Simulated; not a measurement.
## Response to strain in BeTe

Start from BeTe in the zinc blende structure (space group F-43m, No. 216; a = 5.604 Å). Axes: x, y, z lie along the cube axes.

Strains are applied to the cell and any free atomic positions relax.

All numbers come from an electronic-structure code, PBEsol, PAW, cutoff 420 eV, no spin-orbit coupling.

Notes on the quantities. energy relative to the base: free energy F.

```tsv
variant	smallest direct gap	band gap	energy relative to the base	shortest interatomic distance
base	3.61 eV	1.84 eV	0 meV/atom	2.427 Å
tensor shear ε_xy = +1.14 %	3.40 eV	1.71 eV	+1.8 meV/atom	2.418 Å
tensor shear ε_xy = +0.57 %	3.51 eV	1.78 eV	+0.4 meV/atom	?
tensor shear ε_xy = +1.71 %	3.29 eV	1.62 eV	+4.1 meV/atom	2.414 Å
tensor shear ε_xy = +0.86 %	3.45 eV	1.74 eV	+1.0 meV/atom	2.420 Å
tensor shear ε_xy = +1.43 %	3.35 eV	1.67 eV	+2.8 meV/atom	2.416 Å
tensor shear ε_xy = +2.00 %	3.22 eV	1.57 eV	+5.6 meV/atom	2.411 Å
tensor shear ε_xy = +0.29 %	3.56 eV	1.81 eV	+0.1 meV/atom	?
```

**Question.** Complete the table.

**Answer.** 
- tensor shear ε_xy = +0.57 %, shortest interatomic distance: 2.422 Å
- tensor shear ε_xy = +0.29 %, shortest interatomic distance: 2.424 Å

Spin-orbit coupling, missing from the scalar runs, can matter with Te. No phonon test of stability was made.
